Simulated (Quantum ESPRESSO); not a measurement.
## Quantum ESPRESSO run on NaBr (Fm-3m, 2 atoms in the cell): self-consistent single point

Method of the run: PBE, PseudoDojo standard norm-conserving (PBE) pseudopotentials (plane waves; Quantum ESPRESSO 7.5).

The input file:

```fortran
&control
   calculation = 'scf'
   outdir = './tmp'
   pseudo_dir = './'
   tprnfor = .true.
   tstress = .true.
/
&system
   ibrav = 2
   celldm(1) = 11.1392741005
   nat = 2
   ntyp = 2
   ecutwfc = 90
   occupations = 'fixed'
   nbnd = 14
/
&electrons
   conv_thr = 1.0d-8
   mixing_beta = 0.3
/
ATOMIC_SPECIES
Na    22.9898  Na.upf
Br    79.9040  Br.upf
ATOMIC_POSITIONS angstrom
Na    0.0000000000    0.0000000000    0.0000000000
Br   -2.9473250000    2.9473250000    2.9473250000
K_POINTS automatic
5 5 5  0 0 0
```

Output (repeated stretches shortened):

```
     G-vector sticks info
     --------------------
     sticks:   dense  smooth     PW     G-vecs:    dense   smooth      PW
     Sum        1531    1531    439                39885    39885    6183

     bravais-lattice index     =            2
     lattice parameter (alat)  =      11.1393  a.u.
     unit-cell volume          =     345.5498 (a.u.)^3
     number of atoms/cell      =            2
     number of atomic types    =            2
     number of electrons       =        16.00
     number of Kohn-Sham states=           14
     kinetic-energy cutoff     =      90.0000  Ry
     charge density cutoff     =     360.0000  Ry
     scf convergence threshold =      1.0E-08
     mixing beta               =       0.3000
     number of iterations used =            8  plain     mixing
     Exchange-correlation= PBE
                           (   1   4   3   4   0   0   0)

     crystal axes: (cart. coord. in units of alat)
               a(1) = (  -0.500000   0.000000   0.500000 )
               a(2) = (   0.000000   0.500000   0.500000 )
               a(3) = (  -0.500000   0.500000   0.000000 )

     reciprocal axes: (cart. coord. in units 2 pi/alat)
               b(1) = ( -1.000000 -1.000000  1.000000 )
               b(2) = (  1.000000  1.000000  1.000000 )
               b(3) = ( -1.000000  1.000000 -1.000000 )

     ./Na.upf
     Pseudo is Norm-conserving, Zval =  9.0
     Using radial grid of 1992 points,  4 beta functions with:

     ./Br.upf
     Pseudo is Norm-conserving + core correction, Zval =  7.0
     Using radial grid of 1098 points,  6 beta functions with:

     atomic species   valence    mass     pseudopotential
     Na                9.00    22.98980     Na( 1.00)
     Br                7.00    79.90400     Br( 1.00)

     48 Sym. Ops., with inversion, found

   Cartesian axes

     site n.     atom                  positions (alat units)
         1        Na     tau(   1) = (   0.0000000   0.0000000   0.0000000  )
         2        Br     tau(   2) = (  -0.5000000   0.5000000   0.5000000  )

     number of k points=    10
                       cart. coord. in units 2pi/alat
        k(    1) = (   0.0000000   0.0000000   0.0000000), wk =   0.0160000
        k(    2) = (  -0.2000000   0.2000000  -0.2000000), wk =   0.1280000
        k(    3) = (  -0.4000000   0.4000000  -0.4000000), wk =   0.1280000
   [... 7 lines left out ...]

     Dense  grid:    39885 G-vectors     FFT dimensions: (  48,  48,  48)

     Initial potential from superposition of free atoms

     starting charge      15.9937, renormalised to      16.0000

     Self-consistent Calculation

     iteration #  1     ecut=    90.00 Ry     beta= 0.30
     Davidson diagonalization with overlap
     ethr =  1.00E-02,  avg # of iterations =  7.0

     Threshold (ethr) on eigenvalues was too large:
     Diagonalizing with lowered threshold

     Davidson diagonalization with overlap
     ethr =  1.96E-04,  avg # of iterations =  2.0

     total energy              =    -123.12523060 Ry
     estimated scf accuracy    <       0.03069672 Ry

     iteration #  2     ecut=    90.00 Ry     beta= 0.30
     Davidson diagonalization with overlap
     ethr =  1.92E-04,  avg # of iterations =  1.6

     total energy              =    -123.12480046 Ry
     estimated scf accuracy    <       0.00735709 Ry

     iteration #  3     ecut=    90.00 Ry     beta= 0.30
     Davidson diagonalization with overlap
     ethr =  4.60E-05,  avg # of iterations =  2.7

     total energy              =    -123.12604801 Ry
     estimated scf accuracy    <       0.00067935 Ry

   [... 2 blocks of this kind left out ...]

     iteration #  6     ecut=    90.00 Ry     beta= 0.30
     Davidson diagonalization with overlap
     ethr =  7.51E-09,  avg # of iterations =  2.0

     total energy              =    -123.12611666 Ry
     estimated scf accuracy    <       0.00000004 Ry

     iteration #  7     ecut=    90.00 Ry     beta= 0.30
     Davidson diagonalization with overlap
     ethr =  2.51E-10,  avg # of iterations =  2.0

     End of self-consistent calculation

          k = 0.0000 0.0000 0.0000 (  4957 PWs)   bands (ev):

   -47.8870 -19.8140 -19.8140 -19.8140 -11.1743   1.7181   1.7181   1.7181
     5.9932  11.6073  11.6073  11.6073  13.8250  13.8252

          k =-0.2000 0.2000-0.2000 (  4957 PWs)   bands (ev):

   -47.8869 -19.8204 -19.8145 -19.8145 -11.0704   0.7685   1.6108   1.6108
     7.1506  10.8010  11.8848  11.8848  13.4001  13.4002

   [... 8 blocks of this kind left out ...]

     highest occupied, lowest unoccupied level (ev):     1.7181    5.9932

!    total energy              =    -123.12611667 Ry
     estimated scf accuracy    <          5.4E-09 Ry

     The total energy is the sum of the following terms:
     one-electron contribution =     -74.39679697 Ry
     hartree contribution      =      41.33439877 Ry
     xc contribution           =     -24.23012765 Ry
     ewald contribution        =     -65.83359082 Ry

     convergence has been achieved in   7 iterations

     Forces acting on atoms (cartesian axes, Ry/au):

     atom    1 type  1   force =     0.00000000    0.00000000    0.00000000
     atom    2 type  2   force =     0.00000000    0.00000000    0.00000000

     Total force =     0.000000     Total SCF correction =     0.000000

          total   stress  (Ry/bohr**3)                   (kbar)     P=       16.39
   0.00011144   0.00000000   0.00000000           16.39        0.00        0.00
   0.00000000   0.00011144  -0.00000000            0.00       16.39       -0.00
   0.00000000  -0.00000000   0.00011144            0.00       -0.00       16.39

   JOB DONE.
```

The run converged in 7 iterations.

The starting cell comes from a database of computed structures (which also holds hypothetical and non-ambient phases and stackings), without a prior relaxation at this level. Its lattice was rescaled by a random factor within 2.5 % of one.
